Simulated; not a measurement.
Worked sum: energy of the reaction between neutral defects in SiC (4H, P6₃mc)

This concerns the energy of the reaction between neutral defects in SiC (4H, P6₃mc). Reaction: cell B + C (graphite) → cell A. Negative: the products are lower in energy.

A: a supercell of 72 sites of SiC (4H, P6₃mc) with O off the lattice sites (3 Si at 1.74–1.80 Å); spin state with PBE: run without spin.

B: a supercell of 72 sites of SiC (4H, P6₃mc) with O on a C site (4 Si at 1.97–2.01 Å); spin state with PBE: run without spin.

Setting: static, neutral cells (PAW) whose structures rest at the PBE+D3(BJ) level. The program runs with its PAW set soft_1. Other levels take these structures. The lattices are those relaxed with PBE+D3(BJ), so at other levels the solids can be strained, which adds to the spread. Larger cells are relaxed from a start prepared with the learned potential CHGNet, on a coarser mesh till forces fall under 0.03 eV/Å, which some starts already meet. Space groups of crystals are read within 0.01 Å. Cell A has symmetry Cm within 0.02 Å and got no random move, so less symmetric positions, which may lie lower, weren't tried. Cell B has symmetry P3m1 within 0.02 Å and got no random move, so less symmetric positions, which may lie lower, weren't tried.

Total energies of the cells in eV, at zero smearing width. They compare only within one column; the weights balance every element.

```csv
cell,atoms,weight,PBE+D3(BJ),RPBE
A: SiC:O_i,73,+1,-32520.34777,-32654.90884
B: SiC:O_C,72,−1,-32273.13523,-32406.88965
C (graphite),4,−1/4,-1004.33948,-1008.87321
```

PBE+D3(BJ): (-32520.34777) − (-32273.13523) − 1/4 × (-1004.33948) = 3.872 eV.

RPBE: (-32654.90884) − (-32406.88965) − 1/4 × (-1008.87321) = 4.199 eV.

What follows from the PBE+D3(BJ) value: Per mole of the reaction as written, 3.872 eV × 96.485 = 373.6 kJ.
